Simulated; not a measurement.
O on the 1x1 (001) surface of tetragonal MoSi2 (cut with top plane Si), one in a 1x1 cell, energies for each (10.3 Å²). Energies are against ½ O2(g), without zero-point or thermal terms; each row is named by its start.

Host crystal: tetragonal MoSi2, a metal or without a clear band gap (PBE).

Level of theory: PBE (plane waves to 420 eV, PAW).

Slab: 7 atoms, 6.3 Å thick at the start under the adsorbate (thin: gaps and levels are the slab's own); k 10x10x1, smearing 0.1 eV, dipole-corrected; 3 atoms held, the rest relaxed; each run with such symmetry as its start has; spin where the adsorbate may keep a moment, no spin-orbit, no U, no dispersion correction.

A negative adsorption energy means that the adsorbate is more stable on the surface than in its reference. Heights count from the host atoms within 0.3 Å of the top one.

```json
[
 {"starting site": "top Si", "E_ads (eV)": "-1.84", "height (Å)": "1.55", "nearest host atom (Å)": "Si 1.55", "bonded to": "Si", "Δ work function (eV)": "…", "lateral drift (Å)": "0.0", "moment (μB)": "0.0"},
 {"starting site": "over Mo at depth 1.2 Å", "E_ads (eV)": "-0.96", "height (Å)": "0.27", "nearest host atom (Å)": "Mo 2.10", "bonded to": "Mo", "Δ work function (eV)": "0.90", "lateral drift (Å)": "0.0", "moment (μB)": "–"},
 {"starting site": "bridge Si-Si (span 3.2 Å)", "E_ads (eV)": "…", "height (Å)": "0.83", "nearest host atom (Å)": "Si 1.81", "bonded to": "2 Si", "Δ work function (eV)": "…", "lateral drift (Å)": "0.0", "moment (μB)": "–"}
]
```

Task: Fill in the missing entries.

Result: 
- top Si, Δ work function (eV): 5.05
- bridge Si-Si (span 3.2 Å), E_ads (eV): -2.57
- bridge Si-Si (span 3.2 Å), Δ work function (eV): 0.81
